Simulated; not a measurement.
Results of PBEsol (plane waves, PAW) for cubic perovskite KZnF3.

Run with plane-wave cutoff 520 eV, 8×8×8 k mesh, Fermi–Dirac smearing 0.01 eV, scalar-relativistic PAW data made under PBE.

Equation-of-state points:

| V (Å³/atom) | E − E_lowest (meV/atom) |
|---|---|
| 12.509 | 13.42 |
| 12.776 | 5.73 |
| 13.042 | 1.38 |
| 13.308 | 0.00 |
| 13.574 | 1.28 |
| 13.840 | 4.92 |
| 14.106 | 10.67 |

Estimate the bulk modulus and its pressure derivative from these points.

V0 = 13.308 Å³/atom, B0 = 79.8 GPa, B′ = 4.7 (fit to the energies at full precision).

Measured, for comparison: bulk modulus 80 GPa (temperature not stated, not corrected to a static lattice, (C11+2C12)/3; as tabulated in Vaitheeswaran et al. (2016), arXiv:1609.00541); equilibrium volume per atom 13.34 Å³/atom (room temperature, not corrected to a static lattice; as tabulated in Dubrovin et al. (2021), arXiv:2110.13026). Computed less measured: bulk modulus -0.3 %, equilibrium volume per atom -0.2 %. A static lattice is as a rule a little smaller and stiffer than an uncorrected measurement, which can account for part of this in the equilibrium volume per atom.

Note: the relaxation could not lower the start's symmetry, so the cell can be a saddle point above a distorted one.

Static lattice: no zero-point or thermal effects.

Computing time: around 40 core-seconds (rough).
